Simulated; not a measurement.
Results of HSE06 (PAW) for 1T (CdI2-type) MgCl2.

Settings: plane-wave cutoff 460 eV, 9×9×4 k mesh (along the axes of the cell as run), Fermi–Dirac smearing 0.01 eV, scalar-relativistic PAW data made under PBE.

The cell has the measured lattice parameters. Conventional cell: a = 3.6410 Å, b = 3.6410 Å, c = 5.9270 Å, α = 90.00°, β = 90.00°, γ = 120.00°.

```yaml
crystal:
  lattice:
    - [3.64100, 0.00000, 0.00000]
    - [-1.82050, 3.15320, 0.00000]
    - [0.00000, 0.00000, 5.92700]
  atoms:
    - { symbol: Cl, position: [0.33333, 0.66667, 0.23000] }
    - { symbol: Cl, position: [0.66667, 0.33333, 0.77000] }
    - { symbol: Mg, position: [0.00000, 0.00000, 0.00000] }
```

Problem. List the 10 lowest band energies at Γ above −25 eV (eV, relative to the valence band maximum), grouping those that round alike.

Solution. At Γ: -15.09, -14.20, -3.36, -0.75 (×2), -0.27 (×2), 0.00, 6.93, 8.44.

Note: the run warned that its exchange threshold was loose for the stress; cell and atoms aren't relaxed at this level (largest force component 0.07 eV/Å, pressure 0.4 GPa).
